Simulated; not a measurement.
Take BN in the h-BN type structure (space group P6_3/mmc, No. 194; a = 2.5005 Å, c = 6.4117 Å) as the base.

The change: a hydrostatic pressure of 4.2 GPa.

Levels (PAW): PBEsol-D3(BJ) (420 eV, no spin-orbit coupling); HSE06 (420 eV, spin-orbit coupling left out).

The geometry is relaxed with PBEsol-D3(BJ).

- PBEsol-D3(BJ) band gap = 3.96 eV

With HSE06 at the same geometry, the band gap grows by 1.44 eV (3.96 eV → 5.40 eV).

The other levels were not relaxed again; they use the same geometry. HSE06 was sampled on its mesh, a few special points and the semilocal edge points, so its gap is an upper bound. Relaxations keep the symmetry of their start, so a distortion to a lower symmetry or another phase is not found.
